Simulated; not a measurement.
A structure of TiS2 on TiS2 (TiS2 octahedral (1T); facing S atop S, which symmetry holds and which is mostly a maximum against sliding) off equilibrium:

```
CELL_PARAMETERS angstrom
      3.37198     0.00000     0.00000
     -1.68599     2.92022     0.00000
      0.00000     0.00000    27.02000
ATOMIC_POSITIONS crystal
  S  0.66667 0.33333 0.33309
  Ti 0.00000 0.00000 0.38601
  S  0.33333 0.66667 0.43893
  S  0.33333 0.66667 0.56107
  Ti 0.66667 0.33333 0.61399
  S  0.00000 0.00000 0.66691
```

Method: PBE+D3(BJ) (plane waves to 420 eV, PAW). No spin–orbit coupling; the runs are not spin-polarised. Its k-point mesh 15×15×1, Fermi–Dirac width 0.05 eV. A dipole correction is on.

**Question.** What forces act on the atoms (eV/Å, in the order given)?

**Answer.** 
| atom | Fx | Fy | Fz |
|---|---|---|---|
| S1 | 0.000 | 0.000 | -0.010 |
| Ti2 | 0.000 | 0.000 | 0.091 |
| S3 | 0.000 | 0.000 | -0.070 |
| S4 | 0.000 | 0.000 | 0.070 |
| Ti5 | 0.000 | 0.000 | -0.091 |
| S6 | 0.000 | 0.000 | 0.010 |
